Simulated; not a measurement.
**Au: uniaxial strain ε_xx = +5.99 %**

Base system: Au in the fcc (Cu type) structure (space group Fm-3m, No. 225; a = 4.158 Å; relaxed with 0.1 eV smearing). Axes: x, y, z lie along the cube axes.

One thing is altered: uniaxial strain ε_xx = +5.99 %, all other strain components held at zero; the atoms relax in the strained cell.

Level of theory: plane-wave PAW DFT at the PBE level (unnamed code 420 eV), without spin-orbit coupling, earlier PAW set. Γ-centred 27×27×27 mesh, Fermi–Dirac width 0.1 eV.

| quantity | base | changed | shift |
|---|---|---|---|
| volume per atom | 17.97 Å³ | 19.05 Å³ | +1.08 Å³ |
| space group | Fm-3m (No. 225) | I4/mmm (No. 139) | – |
| shortest interatomic distance | 2.940 Å | 2.940 Å | 0.000 Å |
| energy relative to the base (free energy F) | 0 meV/atom | +27 meV/atom | +27 meV/atom |
| pressure (mean of the normal stresses, compression positive) | 0.0 GPa | -6.7 GPa | -6.7 GPa |
| band gap | zero | zero | – |
| stress (xx, yy, zz, yz, xz, xy; compression positive) | – | (-7.4, -6.3, -6.3, 0.0, 0.0, 0.0) GPa | – |

Final structure:

```xyz
1
Lattice="0.0000 2.0790 2.0790 2.2035 0.0000 2.0790 2.2035 2.0790 0.0000" Properties=species:S:1:pos:R:3 pbc="T T T"
Au     0.0000     0.0000     0.0000
```

Stability against distortions was not tested.
